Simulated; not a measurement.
# Pressure series in CsPbCl3

Base system: CsPbCl3 in the cubic perovskite structure (space group Pm-3m, No. 221; a = 5.673 Å).

Cell and atoms are relaxed at each pressure.

Method: r2SCAN, PAW, cutoff 500 eV, spin-orbit coupling left out.

```csv
P (GPa),V (Å³/atom)
-2.00,40.457
-1.00,38.190
0.30,36.096
0.70,35.567
1.51,34.620
3.01,33.159
4.99,31.639
7.50,30.124
10.00,28.912
```

A third-order Birch–Murnaghan fit to these points gives V₀ = 36.53 Å³/atom, B₀ = 25 GPa and B₀′ = 4.6. At pressure 10 GPa the volume is 79.1 % of V₀.

Between the base and pressure 1.5 GPa the gap moves from 2.46 eV to 2.20 eV, a mean slope of -170 meV/GPa.

Spin-orbit coupling, missing from the scalar runs, can matter with Pb. Load acts through the strain it causes; cell and atoms are relaxed under it. Whether these cells are dynamically stable was not tested. No other phases were tried under pressure. Many cubic perovskites are stable only at high temperature; tilts and polar distortions were not tested. This is not the structure that CsPbCl3 has at room temperature and ambient pressure.
